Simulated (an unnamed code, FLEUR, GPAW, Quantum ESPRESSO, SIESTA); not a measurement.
## One structure in several programs: a (001) slab of ZrB2 (cut from a parent of space group no. 191; 6 atoms in the cell)

Self-consistent single point, at a second geometry (lattice scaled in the plane by 0.98). First geometry:

```xyz
6
Lattice="3.1700 0.0000 0.0000 -1.5850 2.7453 0.0000 0.0000 0.0000 17.2950" Properties=species:S:1:pos:R:3 pbc="T T T"
Zr     0.0000     0.0000     7.7650
Zr     0.0000     0.0000    11.2950
B      1.5850     0.9151     6.0000
B      0.0000     1.8302     6.0000
B      1.5850     0.9151     9.5300
B      0.0000     1.8302     9.5300
```

Shared settings, as the unnamed code writes them: kpoints.mp_grid.grid = 10 10 1; scf.occupations.method = fermi_dirac; scf.occupations.width = 0.0073 Ry. Potentials and cutoffs stand in the table.

```csv
code,model,ΔF from the first geometry (meV/atom),largest force (eV/Å),cutoff
FLEUR,"PBE, all-electron FLAPW (FLEUR, film geometry), scalar-relativistic valence",-0.3,0.916,Kmax 3.9 1/bohr
unnamed code,"PBE, default PAW files",-1.0,0.907,30.9 Ry
Quantum ESPRESSO,"PBE, PseudoDojo standard norm-conserving (PBE) pseudopotentials",-1.0,0.911,80 Ry
SIESTA,"GGA PBE, numerical atomic orbitals DZP, PseudoDojo PBE standard norm-conserving potentials (rewritten from UPF to PSML)",3.2,0.877,grid 400 Ry
GPAW,"PBE, GPAW PAW datasets PBE (gpaw-data 1.0.1)",-2.2,0.909,900 eV
```

Size of the force on each atom (eV/Å): Sizes of forces hide their directions.

```
code                Zr1    Zr2     B3     B4     B5     B6
----------------  -----  -----  -----  -----  -----  -----
FLEUR             0.916  0.414  0.300  0.300  0.356  0.356
unnamed           0.907  0.402  0.295  0.295  0.360  0.360
Quantum ESPRESSO  0.911  0.389  0.292  0.292  0.358  0.358
SIESTA            0.877  0.436  0.325  0.325  0.332  0.332
GPAW              0.909  0.446  0.319  0.319  0.358  0.358
```

On the unnamed code's run: spin polarisation is off, though cut faces can carry moments; the slab shows no gap. The two faces of this cut differ, and no dipole correction was used.

The spread over the programs that give each value: ΔF from the first geometry within 5.4 meV/atom; largest force within 0.039 eV/Å.

SIESTA uses small atom-centred bases, whose incompleteness enters pressures, forces and empty levels differently from a plane-wave cutoff. FLEUR treats all electrons, but the usual bases taken here (sphere radii, linearisation, local orbitals, empty states) were not tested for convergence, so the values are no reference for the others.

The starting cell has typed, rounded lattice constants, without a prior relaxation at this level. The slab is cut from that crystal, and its faces are unrelaxed. For this run, on top of that: lattice scaled in the plane by 0.98.

Left out of this page: ABINIT (with a known weakness of the program).

Keys are those of the unnamed code.
